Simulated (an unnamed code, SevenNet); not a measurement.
## SiTe2 (P-3m1, No. 164, 3 atoms in the cell; start mp-2755): properties by level of theory

| level (code) | lattice parameter a (Å) | c axis length (Å) |
|---|---|---|
| SevenNet-l3i5 | 3.801 | 7.692 |
| LDA (unnamed code) | … | 6.507 |
| PBE (unnamed code) | 3.798 | 7.364 |
| PBE-D3(BJ) (unnamed code) | … | 6.492 |

### Question
Fill in the missing entries.

### Answer

- LDA (unnamed code), lattice parameter a (Å): 3.723
- PBE-D3(BJ) (unnamed code), lattice parameter a (Å): 3.748

Caveats: the c axis runs across the weakly bound gap between layers, so it depends strongly on the level, and plain PBE lacks dispersion; the relaxation could not lower the start's symmetry, so the cell can be a saddle point above a distorted one (SevenNet-l3i5, LDA, PBE, PBE-D3(BJ)). The unnamed code's density-functional and Hartree–Fock values are scalar-relativistic unless marked +SOC, with PAW data made under PBE.

The computed numbers hold no vibrational or temperature effects.

A start named mp-… is a Materials Project structure, which need not be a measured phase.
